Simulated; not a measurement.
## InCuS2: response to strain

The reference is InCuS₂ in the chalcopyrite structure (space group I-42d, No. 122; a = 5.5770 Å, c = 11.2344 Å). Axes: x, y, z lie along a, b, c of the conventional cell.

Strains are applied to the cell and any free atomic positions relax; under biaxial strain the out-of-plane vector relaxes too; under stress the whole cell relaxes.

Levels (PAW): PBE (420 eV, spin-orbit coupling left out); r2SCAN (500 eV, no spin-orbit coupling).

The base cell above is that of PBE; each level relaxes its own structures.

Notes on the quantities. energy relative to the base: free energy F.

| case | energy relative to the base, PBE | energy relative to the base, r2SCAN |
|---|---|---|
| biaxial strain −3.59 %, plane normal [001], relaxed out of plane | +13 meV/atom | +13 meV/atom |
| biaxial strain +0.99 %, plane normal [001], relaxed out of plane | +0.9 meV/atom | +0.9 meV/atom |
| biaxial strain +1.27 %, plane normal [001], relaxed out of plane | +1.5 meV/atom | +1.5 meV/atom |
| uniaxial strain ε_zz = −0.41 % | +0.1 meV/atom | +0.1 meV/atom |
| uniaxial strain ε_zz = +1.18 % | +0.8 meV/atom | +0.9 meV/atom |
| uniaxial stress, 1 GPa tension along x | +1.5 meV/atom | +1.4 meV/atom |
| tensor shear ε_xy = −3.60 % | +13 meV/atom | +13 meV/atom |
| strain tensor (xx, yy, zz, yz, xz, xy) = (−0.61, +1.46, +0.32, +0.21, −0.02, −0.50) % | +1.3 meV/atom | +1.4 meV/atom |

The two levels differ by at most about 0.5 meV/atom. Near ties aside, they put the cases in the same order.

The mesh was chosen for an insulator and is coarse for the gapless case. Beyond what the load breaks, stability against distortions was not tested. The final runs are not spin-polarised.
